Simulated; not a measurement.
**K2Se, response to strain**

Start from K$_{2}$Se in the anti-fluorite structure (space group Fm-3m, No. 225; a = 7.6097 Å). Axes: x, y, z lie along the cube axes.

Strains are applied to the cell and any free atomic positions relax; under biaxial strain the out-of-plane vector relaxes too.

Level of theory: Kohn–Sham DFT with the PBEsol functional, run with PAW and 420 eV plane waves, without spin-orbit coupling.

Notes on the quantities. energy relative to the base: free energy F.

| biaxial strain, plane normal [001], relaxed out of plane (%) | energy relative to the base (meV/atom) |
|---|---|
| 0 | 0.0 |
| 0.5 | 0.2 |
| 1 | ? |
| 1.5 | 1.7 |
| 2 | 3.0 |
| 2.5 | 4.7 |
| 3 | 6.7 |

Fit ΔE = Aε² + Bε³ (ε in %) to the rows shown and predict the withheld row.

Least squares on the printed values gives A = 0.769 and B = -0.0080 meV/atom (largest residual 0.0 meV/atom); this predicts 0.8 meV/atom, and the run gives 0.7 meV/atom, in agreement.

Stability against distortions was not tested.
